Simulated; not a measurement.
A 96-atom cell of Ge on the Al site (broken-bond start) in wurtzite AlN, charge +1, off equilibrium (a step of a relaxation). Computed with PBE, PAW (plane waves to 420 eV). 2×2×2 shifted k-points, no spin polarisation. The relaxation began from the geometry relaxed at the charge before, with small random moves. Other starts of this defect can end lower.

```
96
Lattice="9.391 0.000 0.000 0.000 10.844 0.000 0.000 0.000 10.036" Properties=species:S:1:pos:R:3 pbc="T T T"
Ge     0.012     1.785     4.991
Al     0.003     3.605     2.454
Al     1.563     0.892     2.440
Al     1.571     4.520     4.996
N      0.011     1.802     1.935
N      0.015     3.655     4.399
N      1.612     0.871     4.400
N      1.573     4.509     1.898
Al     0.001     1.799    10.020
Al     0.001     3.635     7.534
Al     1.577     0.887     7.531
Al     1.572     4.516    10.025
N     -0.001     1.780     6.986
N      0.004     3.614     9.456
N      1.574     0.891     9.452
N      1.567     4.513     6.909
Al     0.001     7.218     4.999
Al     0.001     9.022     2.476
Al     1.570     6.320     2.485
Al     1.580     9.887     4.994
N     -0.002     7.213     1.891
N     -0.006     9.044     4.412
N      1.567     6.323     4.402
N      1.564     9.927     1.893
Al     0.001     7.215    10.010
Al     0.003     9.015     7.518
Al     1.568     6.316     7.504
Al     1.572     9.924    10.021
N      0.002     7.212     6.912
N      0.000     9.027     9.423
N      1.569     6.316     9.420
N      1.580     9.923     6.922
Al     3.159     1.804     5.005
Al     3.136     3.611     2.488
Al     4.698     0.893     2.489
Al     4.693     4.520     5.000
N      3.135     1.804     1.897
N      3.125     3.609     4.404
N      4.693     0.889     4.405
N      4.699     4.507     1.896
Al     3.138     1.800    10.026
Al     3.138     3.608     7.510
Al     4.694     0.891     7.509
Al     4.698     4.506    10.012
N      3.135     1.804     6.907
N      3.132     3.605     9.424
N      4.700     0.896     9.421
N      4.700     4.515     6.910
Al     3.132     7.215     4.995
Al     3.138     9.023     2.480
Al     4.697     6.316     2.482
Al     4.695     9.925     4.998
N      3.132     7.218     1.889
N      3.131     9.025     4.396
N      4.700     6.321     4.397
N      4.695     9.934     1.893
Al     3.132     7.214    10.011
Al     3.129     9.024     7.507
Al     4.699     6.318     7.504
Al     4.696     9.930    10.012
N      3.131     7.224     6.906
N      3.135     9.027     9.422
N      4.696     6.314     9.421
N      4.698     9.932     6.910
Al     6.243     1.786     5.015
Al     6.256     3.608     2.492
Al     7.826     0.880     2.483
Al     7.792     4.516     5.007
N      6.253     1.807     1.899
N      6.281     3.610     4.402
N      7.790     0.863     4.373
N      7.822     4.510     1.896
Al     6.253     1.801    10.033
Al     6.256     3.605     7.510
Al     7.814     0.894     7.546
Al     7.817     4.516    10.030
N      6.263     1.802     6.906
N      6.263     3.603     9.423
N      7.824     0.893     9.445
N      7.826     4.502     6.901
Al     6.257     7.224     4.990
Al     6.258     9.019     2.484
Al     7.825     6.322     2.487
Al     7.823     9.895     4.994
N      6.261     7.222     1.888
N      6.263     9.029     4.400
N      7.822     6.332     4.398
N      7.827     9.932     1.897
Al     6.258     7.219    10.010
Al     6.260     9.030     7.510
Al     7.821     6.322     7.503
Al     7.822     9.926    10.024
N      6.263     7.220     6.907
N      6.263     9.028     9.419
N      7.826     6.312     9.417
N      7.821     9.937     6.908
```

Q: Which atoms (counted from 1) feel the largest forces, and how much energy is released by the end of this relaxation?

A: 
| atom | Fx | Fy | Fz | size (eV/Å) |
|---|---|---|---|---|
| N6 | -0.45 | -1.49 | 0.11 | 1.55 |
| N13 | 0.04 | 0.44 | -1.48 | 1.54 |
| N71 | 1.08 | 0.68 | 0.76 | 1.49 |
| N7 | -1.10 | 0.46 | 0.04 | 1.19 |
| Al67 | -0.22 | 0.21 | -0.81 | 0.86 |
| Al4 | 0.64 | 0.40 | 0.29 | 0.81 |
Relaxation lowers the energy by 0.33 eV.
